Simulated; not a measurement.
Start from BN in the zinc blende structure (space group F-43m, No. 216; a = 3.606 Å). Axes: x, y, z lie along the cube axes.

Perturbation: compressive biaxial strain of 3.00 % in the plane normal to [001], as in epitaxy on a mismatched substrate; the out-of-plane cell vector and the atoms relax.

All numbers come from DFT with PBEsol, PAW potentials and a 420 eV plane-wave cutoff, scalar-relativistic without spin-orbit coupling.

### Question
Give the band edges at the high-symmetry points of the new zone, measured from its valence-band maximum.

### Answer
```json
[
 {"point": "Γ", "valence edge (eV)": "0.00", "conduction edge (eV)": "8.78"},
 {"point": "X", "valence edge (eV)": "-5.57", "conduction edge (eV)": "3.93"},
 {"point": "P", "valence edge (eV)": "-7.11", "conduction edge (eV)": "9.02"},
 {"point": "N", "valence edge (eV)": "-1.85", "conduction edge (eV)": "9.75"},
 {"point": "M", "valence edge (eV)": "-4.95", "conduction edge (eV)": "4.74"},
 {"point": "S", "valence edge (eV)": "-3.92", "conduction edge (eV)": "7.62"},
 {"point": "S₀", "valence edge (eV)": "-3.92", "conduction edge (eV)": "7.62"},
 {"point": "R", "valence edge (eV)": "-7.15", "conduction edge (eV)": "9.42"},
 {"point": "G", "valence edge (eV)": "-7.15", "conduction edge (eV)": "9.42"}
]
```

The gap is 3.93 eV, indirect, Γ → X.

No phonon test of stability was made. Labels are those of the standard path for the cell's own space group.
